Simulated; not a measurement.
```xyz
32
Lattice="-6.1032 6.1129 6.1060 6.1119 -6.1007 6.1025 6.0987 6.0962 -6.0939" Properties=species:S:1:pos:R:3 pbc="T T T"
Ge     6.0152     3.0309    -3.0734
Ge     6.1569     0.1257    -0.1033
Sn     6.2703    -3.0292     3.0964
Ge     3.1285     6.0514    -3.0545
Ge     0.0443     0.0095     0.2296
Ge     3.1100     3.0335    -0.0590
Ge     3.0270     0.1131     3.0349
Sn     6.0496     3.0049     2.9119
Ge     2.9401    -3.1141     6.1875
Sn     0.0263     6.1214    -0.1125
Sn     0.0385     2.9623     3.1408
Sn     2.9749     6.0436     3.0067
Ge    -0.0604    -0.0178     6.1491
Sn     3.0640     3.0864     6.1359
Ge    -3.0662     6.2733     3.0806
Sn    -3.0408     2.9573     6.1066
Sn     1.4874    -1.5361     4.5649
Ge     7.6887     1.4053     1.4895
Ge     1.7510     4.5807    -1.5280
Ge    -1.5151     1.3446     4.5992
Ge     1.6322     1.5417     1.4932
Ge     4.5237     4.5456     1.3689
Ge     4.4985     1.5230     4.4781
Sn    -4.6237     4.7060     4.5794
Sn    -1.6564     4.5771     1.5712
Ge     1.3884     7.6846     1.5849
Ge     1.4460     4.6279     4.6626
Sn     4.6007    -4.6024     4.7495
Ge     1.5187     1.4332     7.6122
Ge     4.6426     4.5998    -4.4769
Ge     4.5880     1.5847    -1.5621
Sn     4.6400    -1.3678     1.5120
```

The mixing enthalpy is taken against the end members in the diamond type, relaxed in the same cell and mesh.

Computed with PBE (plane waves to 420 eV, PAW). Scalar-relativistic, without spin–orbit coupling. Its k-point mesh 3×3×3, Fermi–Dirac width 0.01 eV.

Task: Give the composition and order of this alloy cell, and its volume, bond lengths, mixing enthalpy and gap.

Result: A 32-atom cell of (Ge,Sn) started in the diamond structure, site fractions Ge 0.625, Sn 0.375, short-range order -0.07 among the nearest mixed sites of the first mixed sublattice (0 is random, a negative value favours unlike neighbours), space group P1 at the end.
* **volume per atom**: 28.44 Å³
* **Ge–Sn bonds (within 1.22 times the sum of covalent radii)**: 2.680 Å on average, from 2.646 to 2.726 (32)
* **Ge–Ge bonds (within 1.22 times the sum of covalent radii)**: 2.543 Å on average, from 2.497 to 2.637 (24)
* **Sn–Sn bonds (within 1.22 times the sum of covalent radii)**: 2.828 Å on average, from 2.810 to 2.855 (8)
* **mixing enthalpy per site of the mixed sublattice**: 45 meV
* **departure of the mean lattice parameter from Vegard's line**: +0.2 %
* **PBE gap over the mesh and listed points off it**: closed or nearly so
